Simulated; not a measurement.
For PbSe (Cmcm, No. 63, 4 atoms in the cell; start mp-1063670; another space group than a measured phase of this formula), PBEsol (plane waves, PAW) gives:

- volume per atom = 27.62 Å³/atom
- enthalpy of formation = -0.488 eV/atom

Q: What does PBE-D4 (PAW) give for the same quantities?

A: 
- equilibrium volume per atom: 28.06 Å³/atom (rises by 1.6 %)
- formation enthalpy: -0.521 eV/atom (moves by -0.033 eV/atom)

Changes are worked out from the printed values.

Unless a cell is named, each level is at its own relaxed cell (PBEsol 27.62, PBE-D4 28.06 Å³/atom).

Levels without +SOC leave out spin–orbit coupling, which shifts energies and cells of such heavy elements.

Caveats: a distance lies near a switch of the dispersion term, which can move the cell (PBE-D4); the relaxation could not lower the start's symmetry, so the cell can be a saddle point above a distorted one (PBEsol, PBE-D4). The program's density-functional and Hartree–Fock values are scalar-relativistic unless marked +SOC, with PAW data made under PBE.

A start named mp-… is a Materials Project structure, which need not be a measured phase.
